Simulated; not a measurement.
Al on the 1x1 (100) surface of rock-salt TiN (cut with top plane N + Ti), one in a 2x1 cell, energies for each (18.0 Å²). Energies are against an atom of fcc Al, without zero-point or thermal terms; each row is named by its start.

Host crystal: rock-salt TiN, a metal or without a clear band gap (PBE).

Method: PBE (plane waves to 420 eV, PAW).

Slab: 17 atoms, 6.5 Å thick at the start under the adsorbate (thin: gaps and levels are the slab's own); k 5x10x1, smearing 0.1 eV, dipole-corrected; 8 atoms held, the rest relaxed; each run with such symmetry as its start has; no spin, no spin-orbit, no U, no dispersion correction.

A negative adsorption energy means that the adsorbate is more stable on the surface than in its reference. Starts that drift may end in the same place. Heights count from the host atoms within 0.3 Å of the top one.

```
starting site             E_ads (eV)  height (Å)  nearest host atom (Å)  bonded to  Δ work function (eV)  lateral drift (Å)
------------------------  ----------  ----------  ---------------------  ---------  --------------------  -----------------
top N                           0.53        1.99                 N 1.96   N + 4 Ti                  1.19                0.0
top Ti                          1.68        2.95                Ti 2.96         Ti                  1.21                0.0
hollow N-N-Ti-Ti                1.40        2.23                 N 2.61       2 Ti                  0.88                0.0
bridge N-Ti (span 2.1 Å)        0.53        1.99                 N 1.96   N + 4 Ti                  1.19                1.1
```
